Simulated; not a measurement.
Take SrTe in the rock salt structure (space group Fm-3m, No. 225) as the base.

```xyz
2
Lattice="0.0000 3.3033 3.3033 3.3033 0.0000 3.3033 3.3033 3.3033 0.0000" Properties=species:S:1:pos:R:3 pbc="T T T"
Sr     0.0000     0.0000     0.0000
Te     3.3033     3.3033     3.3033
```

Cartesian axes are those of the cell as printed.

Method: PBEsol, PAW, cutoff 420 eV, no spin-orbit coupling.

Strains are applied to the cell and any free atomic positions relax.

One change was made to it. Results:

```json
[
 {"quantity": "energy relative to the base (free energy F)", "base": "0 meV/atom", "after": "+0.2 meV/atom"},
 {"quantity": "band gap", "base": "1.57 eV", "after": "1.54 eV"},
 {"quantity": "shortest interatomic distance", "base": "6.242 bohr", "after": "6.242 bohr"}
]
```

Task: Name the change that was made.
A) tensor shear ε_xy = +1.43 %
B) tensor shear ε_xy = +0.57 %
C) tensor shear ε_xy = +2.00 %
D) tensor shear ε_xy = +1.71 %

Result: B, tensor shear ε_xy = +0.57 %. For comparison, the band gap in the other runs: tensor shear ε_xy = +1.71 % gives 1.48 eV; tensor shear ε_xy = +2.00 % gives 1.46 eV; tensor shear ε_xy = +1.43 % gives 1.49 eV.

Spin-orbit coupling, missing from the scalar runs, can matter with Te. No phonon test of stability was made.
